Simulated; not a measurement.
The reference is GaAs in the rock salt structure (space group Fm-3m, No. 225; a hypothetical phase, not in the database extracts checked).

```yaml
crystal:
  lattice:
    - [0.00000, 2.65193, 2.65193]
    - [2.65193, 0.00000, 2.65193]
    - [2.65193, 2.65193, 0.00000]
  atoms:
    - { symbol: As, position: [0.00000, 0.00000, 0.00000] }
    - { symbol: Ga, position: [0.50000, 0.50000, 0.50000] }
```

The other end (x = 1) is GaN in the rock salt structure (space group Fm-3m, No. 225; a model cell): 9.39 Å³/atom, gap 0.54 eV; this end may not be an ambient phase.

Calculations: PBEsol, PAW, 420 eV (no spin-orbit coupling), earlier PAW set.

N replaces a fraction x of As; each row is one arrangement (x, atoms in the cell, starting space group or random), fully relaxed.

One change was made to it. Results:

```tsv
quantity	base	after
mixing energy (to 0.01 eV only: unlike meshes or grids)	–	+0.15 eV/atom
deviation of the volume from the linear (Vegard-type) interpolation	–	+6.2 %
shortest interatomic distance	2.652 Å	1.999 Å
```

Problem. Which of these changes matches the shifts?
A) x(N) = 0.75, 8 atoms, C2/m
B) x(N) = 0.333, 6 atoms, I4/mmm
C) x(N) = 0.25, 8 atoms, Pmmm

Solution. A, x(N) = 0.75, 8 atoms, C2/m. For comparison, the shortest interatomic distance in the other runs: x(N) = 0.25, 8 atoms, Pmmm gives 2.131 Å; x(N) = 0.333, 6 atoms, I4/mmm gives 1.924 Å.

Each cell is one ordered arrangement of few atoms, which overstates ordering effects compared with a random alloy. Whether these cells are dynamically stable was not tested. The final runs are not spin-polarised. Ga4As3N and Ga3As2N have a high density of states at the Fermi level and may be magnetic at this level. Under x(N) = 0.75, 8 atoms, C2/m and x(N) = 0.25, 8 atoms, Pmmm the cell changed shape so far that it is another structure. This is not the structure that GaN has at room temperature and ambient pressure.
